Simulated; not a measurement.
Input:

```
CELL_PARAMETERS angstrom
     -0.07819     2.67251     2.67251
      2.67251    -0.07819     2.67251
      2.67251     2.67251    -0.07819
ATOMIC_POSITIONS crystal
  Zn 0.99749 0.99749 0.99749
  S  0.25251 0.25251 0.25251
```

All values below come from PBE with spin-orbit coupling, rigid bands (plane waves, PAW). Condition of this run: biaxial stress in (111) of -4 GPa (compression positive) (the target of the relaxation). Geometry: cell and atoms relaxed with PBEsol, then loaded as said.

Q: What conductivity effective mass do dilute electrons have at 300 K?

A: 0.181 mₑ along the cube axes x, y and z; slightly heavier along [111] than in the (111) plane.

Q: Predict the hole conductivity mass (n e² τ/σ) at 300 K, by direction if it differs.

A: It differs strongly. From the diagonal of the conductivity tensor it is 0.58 mₑ along each of the cube axes x, y and z, but the off-diagonal terms are large: holes are much lighter along [111] and much heavier in the (111) plane.

Q: And the band gap?

A: 1.90 eV at this level; semilocal functionals usually fall short of the measured gap.

Rigid bands, one relaxation time for all states, no polarons. Geometry: cell and atoms relaxed with PBEsol.
